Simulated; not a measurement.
# Response to strain in Co

The parent structure is Co in the hcp (Mg type) structure (space group P6_3/mmc, No. 194; ferromagnetic; relaxed with 0.1 eV smearing).

```
CELL_PARAMETERS angstrom
      2.49356     0.00000     0.00000
     -1.24678     2.15949     0.00000
      0.00000     0.00000     4.03671
ATOMIC_POSITIONS crystal
  Co 0.33333 0.66667 0.75000
  Co 0.66667 0.33333 0.25000
```

Cartesian axes are those of the cell as printed.

Strains are applied to the cell and any free atomic positions relax; under biaxial strain the out-of-plane vector relaxes too; under stress the whole cell relaxes.

Levels (PAW, earlier PAW set): PBE (420 eV, no spin-orbit coupling); PBEsol (420 eV, without spin-orbit coupling).

The base cell above is that of PBE; each level relaxes its own structures.

```csv
case,"shortest interatomic distance, PBE","shortest interatomic distance, PBEsol"
"biaxial strain +1.91 %, plane normal [001], relaxed out of plane",2.478 Å,…
uniaxial strain ε_yy = −2.00 %,2.456 Å,…
tensor shear ε_xy = +0.27 %,2.478 Å,2.439 Å
"uniaxial stress, 1 GPa compression along x",2.479 Å,2.440 Å
```

Task: What belongs in the blanks?

Result: 
- biaxial strain +1.91 %, plane normal [001], relaxed out of plane, shortest interatomic distance, PBEsol: 2.439 Å
- uniaxial strain ε_yy = −2.00 %, shortest interatomic distance, PBEsol: 2.419 Å

PBE lies above PBEsol in every row, by 0.037 Å to 0.039 Å. They put the cases in the same order.

All runs started from ferromagnetic moments, which is the order of real hcp cobalt. Stability under load was not tested beyond the relaxation.
